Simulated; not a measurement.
Start of a relaxation of Zn(Se,O) alloy cell Zn8O3Se5 (zinc blende start), prepared with a machine-learned potential:

```yaml
crystal:
  lattice:
    - [0.14085, 5.36402, 5.36402]
    - [5.36402, 0.14085, 5.36402]
    - [5.36402, 5.36402, 0.14085]
  atoms:
    - { symbol: Zn, position: [0.01389, 0.01958, 0.01958] }
    - { symbol: Zn, position: [0.96813, 0.03263, 0.46813] }
    - { symbol: Zn, position: [0.96813, 0.46813, 0.03263] }
    - { symbol: Zn, position: [0.00541, 0.50541, 0.50541] }
    - { symbol: Zn, position: [0.48637, 0.98637, 0.98637] }
    - { symbol: Zn, position: [0.51958, 0.01958, 0.51389] }
    - { symbol: Zn, position: [0.51958, 0.51389, 0.01958] }
    - { symbol: Zn, position: [0.53263, 0.46813, 0.46813] }
    - { symbol: O, position: [0.13478, 0.12157, 0.12157] }
    - { symbol: Se, position: [0.12378, 0.11123, 0.62378] }
    - { symbol: Se, position: [0.12378, 0.62378, 0.11123] }
    - { symbol: Se, position: [0.13229, 0.63229, 0.63229] }
    - { symbol: Se, position: [0.61729, 0.11729, 0.11729] }
    - { symbol: O, position: [0.62157, 0.12157, 0.63478] }
    - { symbol: O, position: [0.62157, 0.63478, 0.12157] }
    - { symbol: Se, position: [0.61123, 0.62378, 0.62378] }
```

Level of theory: PBE (plane waves to 420 eV, PAW). No spin–orbit coupling. Its k-point mesh 4×4×4, Fermi–Dirac width 0.01 eV.

Held fixed: nothing of the cell; free forces relaxed under 0.03 eV/Å.

### Question
What does it relax into, and how much energy is released?

### Answer
The energy falls by 0.393 eV, and the end has space group R3m, which the start had and the run cannot lower.

```yaml
crystal:
  lattice:
    - [-0.00483, 5.33824, 5.33824]
    - [5.33824, -0.00483, 5.33824]
    - [5.33824, 5.33824, -0.00483]
  atoms:
    - { symbol: Zn, position: [0.01359, 0.01645, 0.01645] }
    - { symbol: Zn, position: [0.96994, 0.02833, 0.46994] }
    - { symbol: Zn, position: [0.96994, 0.46994, 0.02833] }
    - { symbol: Zn, position: [0.00192, 0.50192, 0.50192] }
    - { symbol: Zn, position: [0.48948, 0.98948, 0.98948] }
    - { symbol: Zn, position: [0.51645, 0.01645, 0.51359] }
    - { symbol: Zn, position: [0.51645, 0.51359, 0.01645] }
    - { symbol: Zn, position: [0.52833, 0.46994, 0.46994] }
    - { symbol: O, position: [0.10989, 0.13066, 0.13066] }
    - { symbol: Se, position: [0.12598, 0.11906, 0.62598] }
    - { symbol: Se, position: [0.12598, 0.62598, 0.11906] }
    - { symbol: Se, position: [0.12945, 0.62945, 0.62945] }
    - { symbol: Se, position: [0.62222, 0.12222, 0.12222] }
    - { symbol: O, position: [0.63066, 0.13066, 0.60989] }
    - { symbol: O, position: [0.63066, 0.60989, 0.13066] }
    - { symbol: Se, position: [0.61906, 0.62598, 0.62598] }
```
